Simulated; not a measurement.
Base system: Al in the fcc (Cu type) structure (space group Fm-3m, No. 225; relaxed with 0.1 eV smearing).

```
Al
1.0
    0.00000     2.02062     2.02062
    2.02062     0.00000     2.02062
    2.02062     2.02062     0.00000
Al
1
Direct
  0.00000   0.00000   0.00000
```

Cartesian axes are those of the cell as printed.

Level of theory: plane-wave PAW DFT at the PBE level (unnamed code 420 eV), no spin-orbit coupling.

Base values:

| Quantity | Result |
|---|---|
| Pressure | 0.0 GPa |

The change: biaxial strain −0.83 %, plane normal [111], relaxed out of plane (Cartesian); in-plane vectors clamped, the third vector and the atoms free.

Question: Estimate the effect on the energy relative to the base, out-of-plane strain and pressure.

Answer: The energy rises by 0.8 meV/atom; the out-of-plane strain is +0.86 %; the pressure (mean of the normal stresses, compression positive) goes from zero to 0.7 GPa.

No phonon test of stability was made.
